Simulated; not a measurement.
Subject: the surface energy of the W(110) slab, the mean of its two faces. Reaction: 6 W (bcc) → cell A.

Cell A: a slab of W (bcc, Im-3m) cut along (110), 6 atoms, oblique cell of 2.76 × 4.50 Å (7.2 Å²), symmetry Cmme, 11.1 Å thick under 16 Å of vacuum, in-plane vectors held at the crystal's; planes from bottom to top: W × 6; all atoms within 0.5 Å of the crystal's sites, so no reconstruction; spin state with PBE: run without spin, k-point mesh 29×18×1.
```
W
1.0
    2.75717     0.00000     0.00000
   -3.67622     2.59948     0.00000
    0.00000     0.00000    27.25609
W
6
Direct
  0.00000   0.25000   0.29633
  0.00000   0.75000   0.37587
  0.00000   0.25000   0.45876
  0.00000   0.75000   0.54124
  0.00000   0.25000   0.62413
  0.00000   0.75000   0.70367
```

Reference: W (bcc, Im-3m), 1 atom in the cell, a perfect crystal on lattice vectors that match the other cells'; spin state with PBE: run without spin, k-point mesh 29×18×20 on the run's own vectors.

Computed with an electronic-structure code (plane waves, PAW), the program's default PAW set, cutoff 420 eV, 500 eV for r2SCAN. The structures are at rest with PBE, within the held lattices; other levels are single points on them. Neutral cells; Fermi-Dirac smearing of at most 0.10 eV in the solids, energies taken to zero width. The lattices are those relaxed with PBE, so at other levels the solids can be strained, which adds to the spread. A dispersion term (D3(BJ), or D4 for r2SCAN) was computed beside these levels and is taken off wherever the name lacks it. Nuclei at rest; no vibrational terms. No structure search was made; lower ones may exist. The runs are scalar-relativistic, without spin-orbit coupling. Values are for these cell sizes.

Question: Predict the value from PBE.

Answer: 3.26 J/m², for 6 W (bcc) → cell A.

Question: List the value at the remaining levels and say how far they part.

Answer: 
| Method | value (J/m²) | less PBE |
|---|---|---|
| PBE+D3(BJ) | 4.12 | 0.86 |
| r2SCAN+D4 | 3.81 | 0.55 |

The levels span 0.86 J/m², from PBE (3.26) to PBE+D3(BJ) (4.12).

The program is a first-principles code.
